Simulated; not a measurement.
Substrate model: rutile TiO2(110), 1x3 cell, 3 trilayers, lowest trilayer fixed; cell 6.5 x 8.9 Å; three cation sites carry F and three O sites H, as after HF; about 9 Å thick over the host's atoms, 18 atoms held. These are PBE-D3(BJ) (plane waves to 420 eV, PAW) values and carry that method's errors. Sampling: 2x2x1 k points. The slab states were run without spin polarisation. No spin-orbit coupling. No Hubbard U. Slab thickness, cell and mesh are as stated and are not converged limits. Energies are static: no zero-point or thermal part. Each state was relaxed from one prepared geometry.

One SnCl4 a cell is brought to rutile TiO2(110) with three F and three H. Relaxed result near the molecule:

```csv
atom,x (Å),y (Å),z (Å)
F(54),3.665,0.006,10.713
F(55),3.358,2.983,10.734
F(56),3.658,5.958,10.713
H(58),6.112,2.982,10.987
Sn(a0),2.842,2.980,13.560
Cl(a1),1.731,4.887,12.868
Cl(a2),5.156,2.982,13.177
Cl(a3),1.725,1.082,12.853
Cl(a4),2.730,2.970,15.882
```

What is the adsorption energy against the free SnCl4 and the slab before, and how much of it is dispersion?

-0.63 eV (negative: bound); the D3 term gives -0.66 eV of it. Its closest contacts to the rest of the cell: Cl(a2)...H(58) 2.39 Å, Sn(a0)...F(55) 2.87 Å, Cl(a2)...F(55) 3.03 Å.
